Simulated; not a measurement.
Zinc-blende BaS (model structure) was calculated with PBE-D3(BJ) (PAW).

Numerical settings: plane-wave cutoff 500 eV, 10×10×10 k mesh, Fermi–Dirac smearing 0.05 eV, scalar-relativistic PAW data made under PBE.

Cell (relaxed at this level):

```cif
data_Ba4S4
_chemical_formula_sum 'Ba4 S4'
_space_group_name_H-M_alt 'F-43m'
_space_group_IT_number 216
_space_group_name_Hall 'F -4 2 3'
_cell_length_a 6.96893
_cell_length_b 6.96893
_cell_length_c 6.96893
_cell_angle_alpha 90.000
_cell_angle_beta 90.000
_cell_angle_gamma 90.000
loop_
_atom_site_label
_atom_site_type_symbol
_atom_site_symmetry_multiplicity
_atom_site_Wyckoff_symbol
_atom_site_fract_x
_atom_site_fract_y
_atom_site_fract_z
_atom_site_occupancy
Ba1 Ba 4 a 0.00000 0.00000 0.00000 1
S1 S 4 d 0.75000 0.75000 0.75000 1
```
(The calculation used a cell of 2 atoms; values per cell refer to that cell.)

Q: Give the computed band gap.

A: 
- band gap = 2.79 eV (on the SCF k mesh)

Note: the relaxation could raise the start's symmetry but not lower it, so the cell can be a saddle point.

Spin–orbit coupling is not included.

The computed numbers hold no vibrational or temperature effects.

The result took about 40 core-seconds (a rough figure).

A model structure was made by putting elements into a prototype or built by hand; it is no filed structure, need not be a known phase, and can be a saddle point held by its symmetry.
